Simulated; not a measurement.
Given:

End structure of NH3 on the 1x1 (111) surface of fcc Ir, one in a 2x2 cell, started at the site 'top Ir':

```xyz
20
Lattice="5.4744 0.0000 0.0000 -2.7372 4.7410 0.0000 0.0000 0.0000 26.0000" Properties=species:S:1:pos:R:3 pbc="T T T"
Ir     0.0000     1.5803     9.7031
Ir    -1.3686     3.9508     9.7031
Ir     2.7372     1.5803     9.7031
Ir     1.3686     3.9508     9.7031
Ir     1.3686     0.7902    11.8962
Ir     0.0000     3.1606    11.8962
Ir     4.1058     0.7902    11.8962
Ir     2.7372     3.1606    11.8962
Ir    -0.0006     0.0058    14.1136
Ir    -1.3633     2.3682    14.1136
Ir     2.7372     0.0000    14.1054
Ir     1.3639     2.3670    14.1136
Ir     0.0000     1.5803    16.3604
Ir    -1.3635     3.9550    16.2918
Ir     2.7383     1.5739    16.2918
Ir     1.3625     3.9531    16.2918
N      0.0000     1.5803    18.5272
H      0.9713     1.5841    18.8487
H     -0.4889     2.4196    18.8487
H     -0.4824     0.7373    18.8487
```

Set-up: 20 atoms, 6.6 Å thick at the start under the adsorbate (thin: gaps and levels are the slab's own); mesh 6x6x1; 0.1 eV smearing; dipole correction on; 8 atoms held, the rest relaxed; symmetry of the start imposed; no spin, no spin-orbit, no U, no dispersion correction. At the end it is bonded to Ir. In PBE it is, or lies within 0.03 eV of, the lowest of the starts that converged.

A negative adsorption energy means that the adsorbate is more stable on the surface than in its reference.

Problem. Give the adsorption energy against NH3(g) at the level PBE.

Solution. -70 kJ/mol

Problem. Estimate the change of the step from the bottom to the top vacuum level, against the clean slab that PBE returns for this input.

Solution. -2.91 eV

Problem. Give the change of the work function at the level PBE.

Solution. -2.90 eV

Problem. Predict the work function of the top face from PBE.

Solution. 2.59 eV
